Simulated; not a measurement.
A 97-atom cell of Nb on the Hf site + O interstitial in monoclinic HfO2, charge 0, off equilibrium (a step of a relaxation). Method: PBE, PAW (plane waves to 420 eV). 2×2×2 shifted k-points, spin-polarised from a moment of 1 μB. The relaxation began from the geometry relaxed at the charge before, with small random moves. Other starts of this defect can end lower.

```
97
Lattice="10.323 0.000 0.003 0.000 10.424 0.000 -1.800 0.000 10.552" Properties=species:S:1:pos:R:3 pbc="T T T"
Nb     1.172     0.199     1.179
Hf     0.732     2.323     3.723
Hf     3.470     2.821     1.568
Hf     3.030     4.980     4.184
O     -0.632     1.228     4.842
O      0.208     1.976     1.584
O      1.445     3.823     5.153
O      1.899     3.964     2.537
O      2.421     1.264     2.758
O      2.781     1.295     0.195
O      4.240     3.504     3.437
O      4.684     4.307     0.793
Hf     0.330     0.262     6.444
Hf    -0.131     2.345     9.102
Hf     2.579     2.819     6.817
Hf     2.124     4.974     9.457
O     -1.317     0.833     9.897
O     -0.943     1.596     7.337
O      0.546     3.864    10.462
O      0.977     3.917     7.810
O      1.468     1.271     8.084
O      1.901     1.292     5.406
O      3.339     3.506     8.700
O      3.785     4.302     6.072
Hf     1.240     5.438     1.114
Hf     0.777     7.563     3.764
Hf     3.490     8.034     1.537
Hf     3.023    10.195     4.180
O     -0.405     6.068     4.490
O      0.034     6.918     1.855
O      1.422     9.077     5.134
O      1.934     9.149     2.467
O      2.374     6.484     2.774
O      2.824     6.556     0.127
O      4.239     8.716     3.430
O      4.696     9.509     0.787
Hf     0.340     5.401     6.392
Hf    -0.111     7.590     9.012
Hf     2.579     8.032     6.814
Hf     2.122    10.185     9.477
O     -1.314     6.109     9.752
O     -0.859     6.900     7.112
O      0.501     9.107    10.452
O      1.004     9.146     7.812
O      1.473     6.460     8.044
O      1.921     6.529     5.413
O      3.343     8.716     8.710
O      3.784     9.500     6.062
Hf     6.401     0.230     1.108
Hf     5.945     2.366     3.758
Hf     8.584     2.885     1.496
Hf     8.191     4.968     4.169
O      4.719     0.897     4.489
O      5.195     1.700     1.853
O      6.616     3.873     5.140
O      7.042     3.964     2.501
O      7.538     1.300     2.768
O      7.993     1.332     0.136
O      9.392     3.509     3.373
O      9.816     4.365     0.795
Hf     5.494     0.210     6.374
Hf     5.042     2.365     9.006
Hf     7.767     2.794     6.832
Hf     7.298     4.990     9.435
O      3.832     0.901     9.773
O      4.279     1.686     7.129
O      5.696     3.871    10.418
O      6.173     3.918     7.776
O      6.622     1.234     8.062
O      7.033     1.341     5.428
O      8.490     3.485     8.754
O      8.964     4.264     6.070
Hf     6.375     5.446     1.090
Hf     5.962     7.613     3.745
Hf     8.624     7.999     1.551
Hf     8.294    10.258     4.175
O      4.752     6.110     4.479
O      5.209     6.926     1.845
O      6.660     9.113     5.116
O      7.071     9.164     2.481
O      7.553     6.483     2.757
O      7.976     6.548     0.115
O      9.353     8.627     3.487
O      9.927     9.430     0.729
Hf     5.507     5.422     6.364
Hf     5.053     7.582     8.996
Hf     7.762     8.042     6.779
Hf     7.291    10.174     9.437
O      3.837     6.106     9.749
O      4.290     6.904     7.120
O      5.750     9.083    10.420
O      6.168     9.131     7.768
O      6.638     6.464     8.023
O      7.097     6.553     5.392
O      8.511     8.723     8.675
O      8.996     9.502     6.051
O      0.016     0.338     2.762
```

Q: Which atoms (counted from 1) feel the largest forces, and how much energy is released by the end of this relaxation?

A: 
| atom | Fx | Fy | Fz | size (eV/Å) |
|---|---|---|---|---|
| Nb1 | -0.48 | -0.41 | -0.27 | 0.68 |
| O97 | -0.11 | 0.26 | 0.50 | 0.57 |
| O17 | 0.13 | 0.18 | -0.38 | 0.44 |
| O6 | 0.00 | 0.38 | -0.08 | 0.39 |
| Hf75 | 0.18 | 0.27 | -0.09 | 0.34 |
Relaxation lowers the energy by 0.084 eV.
